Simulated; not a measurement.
## TaS2 under a change: x(P) = 0.375, 12 atoms, Pm

Take TaS$_{2}$ in the CdI2 type structure (space group P-3m1, No. 164; a = 3.2747 Å, c = 5.5877 Å; layered, stacked along the Cartesian z axis) as the base. This is the undistorted cell, without the charge-density wave that the real phase has at low temperature.

The other end (x = 1) is TaP$_{2}$ (space group P-3m1, No. 164; a hypothetical phase, not in the database extracts checked; no longer layered once relaxed, as P–P contacts of 2.48 Å join the former layers): 14.39 Å³/atom, gap zero; this end may not be an ambient phase.

Now apply this change: a fraction x = 0.375 of the S sites is given to P, ordered in a cell of 12 atoms (starting symmetry Pm) and fully relaxed.

The values are results of PBEsol-D3(BJ), no spin-orbit coupling, not measurements. Γ-centred 6×14×6 mesh, Fermi–Dirac width 0.05 eV, for the changed cell.

```csv
quantity,base,changed,shift
volume per atom,17.30 Å³,16.28 Å³,-1.02 Å³
band gap,zero,zero,–
mixing energy (to 0.01 eV only: unlike meshes or grids) (against an end that may be hypothetical),–,+0.06 eV/atom,–
```

Each cell is one ordered arrangement of few atoms, which overstates ordering effects compared with a random alloy. Whether these cells are dynamically stable was not tested. All final runs are without spin polarisation. An odd electron count without spin: Ta4P3S5, TaS2 and TaP2.
